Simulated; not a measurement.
Step 3 of a relaxation of a melt-quenched model of amorphous In9Ga9Zn9O38Ti. It is a model cell: composition and starting density were chosen by hand, and all elements were melted together.

```yaml
crystal:
  lattice:
    - [9.42867, 0.05601, 0.10819]
    - [0.05601, 9.40521, -0.18792]
    - [0.10819, -0.18792, 9.40563]
  atoms:
    - { symbol: In, position: [0.27431, 0.54501, 0.28370] }
    - { symbol: In, position: [0.04275, 0.74823, 0.52192] }
    - { symbol: In, position: [0.78945, 0.89050, 0.01693] }
    - { symbol: In, position: [0.67588, 0.09923, 0.28103] }
    - { symbol: In, position: [0.30029, 0.17934, 0.82761] }
    - { symbol: In, position: [0.66564, 0.52123, 0.81544] }
    - { symbol: In, position: [0.03723, 0.16707, 0.08876] }
    - { symbol: In, position: [0.11352, 0.89148, 0.82768] }
    - { symbol: In, position: [0.29740, 0.52347, 0.93744] }
    - { symbol: Ga, position: [0.79846, 0.93782, 0.63835] }
    - { symbol: Ga, position: [0.37594, 0.98023, 0.08891] }
    - { symbol: Ga, position: [0.48855, 0.31427, 0.10139] }
    - { symbol: Ga, position: [0.57454, 0.68374, 0.14623] }
    - { symbol: Ga, position: [0.48279, 0.06476, 0.58433] }
    - { symbol: Ga, position: [0.78062, 0.25730, 0.56911] }
    - { symbol: Ga, position: [0.98726, 0.38442, 0.35930] }
    - { symbol: Ga, position: [0.98752, 0.38392, 0.75717] }
    - { symbol: Ga, position: [0.22976, 0.36121, 0.56260] }
    - { symbol: Zn, position: [0.43906, 0.82959, 0.38656] }
    - { symbol: Zn, position: [0.27141, 0.13523, 0.36013] }
    - { symbol: Zn, position: [0.76334, 0.39179, 0.14817] }
    - { symbol: Zn, position: [0.96087, 0.59283, 0.04310] }
    - { symbol: Zn, position: [0.35162, 0.67479, 0.62534] }
    - { symbol: Zn, position: [0.12009, 0.82254, 0.19915] }
    - { symbol: Zn, position: [0.57017, 0.47536, 0.43784] }
    - { symbol: Zn, position: [0.51527, 0.83530, 0.81874] }
    - { symbol: Zn, position: [0.68890, 0.16940, 0.87725] }
    - { symbol: O, position: [0.41040, 0.80919, 0.16704] }
    - { symbol: O, position: [0.23247, 0.74668, 0.38674] }
    - { symbol: O, position: [0.45902, 0.86450, 0.61518] }
    - { symbol: O, position: [0.95454, 0.85000, 0.32908] }
    - { symbol: O, position: [0.50927, 0.17309, 0.75341] }
    - { symbol: O, position: [0.85359, 0.23919, 0.38309] }
    - { symbol: O, position: [0.85363, 0.23728, 0.74874] }
    - { symbol: O, position: [0.99906, 0.81834, 0.00774] }
    - { symbol: O, position: [0.81975, 0.10948, 0.08168] }
    - { symbol: O, position: [0.78569, 0.75989, 0.54568] }
    - { symbol: O, position: [0.77651, 0.60463, 0.16425] }
    - { symbol: O, position: [0.33533, 0.94197, 0.89489] }
    - { symbol: O, position: [0.67708, 0.42680, 0.60186] }
    - { symbol: O, position: [0.45979, 0.04459, 0.38128] }
    - { symbol: O, position: [0.69271, 0.07305, 0.53340] }
    - { symbol: O, position: [0.97118, 0.37383, 0.14838] }
    - { symbol: O, position: [0.16098, 0.61151, 0.10001] }
    - { symbol: O, position: [0.45040, 0.59913, 0.79362] }
    - { symbol: O, position: [0.16081, 0.70159, 0.70833] }
    - { symbol: O, position: [0.94969, 0.58045, 0.38038] }
    - { symbol: O, position: [0.36050, 0.49751, 0.49843] }
    - { symbol: O, position: [0.71028, 0.95739, 0.81729] }
    - { symbol: O, position: [0.09497, 0.11411, 0.88182] }
    - { symbol: O, position: [0.64341, 0.36029, 0.97256] }
    - { symbol: O, position: [0.63673, 0.72670, 0.95461] }
    - { symbol: O, position: [0.70108, 0.87394, 0.22731] }
    - { symbol: O, position: [0.19324, 0.39029, 0.77613] }
    - { symbol: O, position: [0.99503, 0.94024, 0.64418] }
    - { symbol: O, position: [0.59683, 0.32464, 0.27384] }
    - { symbol: O, position: [0.28578, 0.16857, 0.57766] }
    - { symbol: O, position: [0.89064, 0.53010, 0.85395] }
    - { symbol: O, position: [0.52278, 0.10863, 0.09045] }
    - { symbol: O, position: [0.19624, 0.03251, 0.18801] }
    - { symbol: O, position: [0.03117, 0.38477, 0.56255] }
    - { symbol: O, position: [0.30914, 0.30626, 0.02072] }
    - { symbol: O, position: [0.19222, 0.33495, 0.34044] }
    - { symbol: O, position: [0.44436, 0.52344, 0.12854] }
    - { symbol: O, position: [0.58305, 0.66581, 0.35715] }
    - { symbol: Ti, position: [0.80342, 0.72550, 0.34506] }
```

The numbers are results of PBE, scalar-relativistic without spin-orbit coupling (plane waves to 420 eV, PAW), not measurements. Sampling: the zone centre alone; Fermi-Dirac width 0.02 eV; no spin polarisation.

### Question
Give the forces on the atoms.

### Answer

```json
[
 {"atom": "In1", "Fx": "-0.01", "Fy": "-0.06", "Fz": "0.06"},
 {"atom": "In2", "Fx": "0.09", "Fy": "-0.13", "Fz": "0.02"},
 {"atom": "In3", "Fx": "-0.02", "Fy": "-0.01", "Fz": "0.02"},
 {"atom": "In4", "Fx": "-0.02", "Fy": "-0.04", "Fz": "-0.09"},
 {"atom": "In5", "Fx": "-0.04", "Fy": "0.03", "Fz": "0.03"},
 {"atom": "In6", "Fx": "0.01", "Fy": "0.03", "Fz": "0.01"},
 {"atom": "In7", "Fx": "-0.04", "Fy": "-0.03", "Fz": "0.06"},
 {"atom": "In8", "Fx": "0.02", "Fy": "-0.05", "Fz": "0.03"},
 {"atom": "In9", "Fx": "0.04", "Fy": "-0.01", "Fz": "-0.01"},
 {"atom": "Ga10", "Fx": "0.08", "Fy": "-0.04", "Fz": "-0.13"},
 {"atom": "Ga11", "Fx": "0.04", "Fy": "-0.04", "Fz": "-0.09"},
 {"atom": "Ga12", "Fx": "0.05", "Fy": "-0.09", "Fz": "-0.08"},
 {"atom": "Ga13", "Fx": "-0.05", "Fy": "0.15", "Fz": "0.13"},
 {"atom": "Ga14", "Fx": "0.08", "Fy": "0.01", "Fz": "0.01"},
 {"atom": "Ga15", "Fx": "-0.02", "Fy": "-0.07", "Fz": "-0.06"},
 {"atom": "Ga16", "Fx": "-0.02", "Fy": "0.05", "Fz": "-0.01"},
 {"atom": "Ga17", "Fx": "0.17", "Fy": "-0.03", "Fz": "0.07"},
 {"atom": "Ga18", "Fx": "0.11", "Fy": "0.07", "Fz": "0.06"},
 {"atom": "Zn19", "Fx": "0.01", "Fy": "-0.11", "Fz": "-0.03"},
 {"atom": "Zn20", "Fx": "-0.03", "Fy": "-0.11", "Fz": "0.07"},
 {"atom": "Zn21", "Fx": "0.06", "Fy": "-0.01", "Fz": "-0.04"},
 {"atom": "Zn22", "Fx": "-0.03", "Fy": "0.00", "Fz": "-0.02"},
 {"atom": "Zn23", "Fx": "-0.01", "Fy": "0.07", "Fz": "0.01"},
 {"atom": "Zn24", "Fx": "-0.03", "Fy": "-0.03", "Fz": "0.03"},
 {"atom": "Zn25", "Fx": "0.03", "Fy": "0.06", "Fz": "0.01"},
 {"atom": "Zn26", "Fx": "-0.03", "Fy": "0.06", "Fz": "0.03"},
 {"atom": "Zn27", "Fx": "-0.02", "Fy": "-0.10", "Fz": "-0.05"},
 {"atom": "O28", "Fx": "0.05", "Fy": "0.02", "Fz": "-0.03"},
 {"atom": "O29", "Fx": "-0.02", "Fy": "0.01", "Fz": "-0.01"},
 {"atom": "O30", "Fx": "-0.07", "Fy": "0.03", "Fz": "-0.09"},
 {"atom": "O31", "Fx": "-0.09", "Fy": "-0.06", "Fz": "-0.06"},
 {"atom": "O32", "Fx": "-0.08", "Fy": "-0.03", "Fz": "-0.08"},
 {"atom": "O33", "Fx": "0.01", "Fy": "0.05", "Fz": "0.10"},
 {"atom": "O34", "Fx": "-0.06", "Fy": "0.02", "Fz": "-0.07"},
 {"atom": "O35", "Fx": "0.02", "Fy": "0.07", "Fz": "-0.05"},
 {"atom": "O36", "Fx": "0.03", "Fy": "0.02", "Fz": "0.09"},
 {"atom": "O37", "Fx": "-0.04", "Fy": "0.00", "Fz": "-0.06"},
 {"atom": "O38", "Fx": "0.07", "Fy": "-0.03", "Fz": "-0.03"},
 {"atom": "O39", "Fx": "0.02", "Fy": "-0.02", "Fz": "0.05"},
 {"atom": "O40", "Fx": "0.03", "Fy": "-0.07", "Fz": "0.01"},
 {"atom": "O41", "Fx": "0.07", "Fy": "0.02", "Fz": "0.05"},
 {"atom": "O42", "Fx": "0.02", "Fy": "0.10", "Fz": "0.07"},
 {"atom": "O43", "Fx": "0.01", "Fy": "-0.12", "Fz": "0.04"},
 {"atom": "O44", "Fx": "-0.08", "Fy": "0.06", "Fz": "-0.04"},
 {"atom": "O45", "Fx": "-0.05", "Fy": "-0.03", "Fz": "0.08"},
 {"atom": "O46", "Fx": "0.03", "Fy": "0.03", "Fz": "-0.07"},
 {"atom": "O47", "Fx": "0.22", "Fy": "-0.12", "Fz": "0.04"},
 {"atom": "O48", "Fx": "-0.01", "Fy": "0.03", "Fz": "0.02"},
 {"atom": "O49", "Fx": "-0.07", "Fy": "0.13", "Fz": "0.08"},
 {"atom": "O50", "Fx": "0.03", "Fy": "0.01", "Fz": "-0.03"},
 {"atom": "O51", "Fx": "-0.01", "Fy": "-0.12", "Fz": "-0.01"},
 {"atom": "O52", "Fx": "0.09", "Fy": "-0.07", "Fz": "0.00"},
 {"atom": "O53", "Fx": "-0.04", "Fy": "-0.07", "Fz": "-0.06"},
 {"atom": "O54", "Fx": "-0.15", "Fy": "-0.03", "Fz": "0.02"},
 {"atom": "O55", "Fx": "-0.08", "Fy": "-0.03", "Fz": "-0.01"},
 {"atom": "O56", "Fx": "0.02", "Fy": "-0.02", "Fz": "0.05"},
 {"atom": "O57", "Fx": "-0.05", "Fy": "0.00", "Fz": "-0.11"},
 {"atom": "O58", "Fx": "0.03", "Fy": "0.02", "Fz": "0.03"},
 {"atom": "O59", "Fx": "-0.03", "Fy": "0.05", "Fz": "0.02"},
 {"atom": "O60", "Fx": "-0.05", "Fy": "0.06", "Fz": "0.03"},
 {"atom": "O61", "Fx": "-0.06", "Fy": "0.17", "Fz": "0.09"},
 {"atom": "O62", "Fx": "0.02", "Fy": "0.01", "Fz": "-0.04"},
 {"atom": "O63", "Fx": "-0.05", "Fy": "0.04", "Fz": "-0.10"},
 {"atom": "O64", "Fx": "-0.04", "Fy": "0.00", "Fz": "0.00"},
 {"atom": "O65", "Fx": "-0.11", "Fy": "0.07", "Fz": "-0.02"},
 {"atom": "Ti66", "Fx": "0.08", "Fy": "0.27", "Fz": "0.05"}
]
```
(forces in eV/Å)
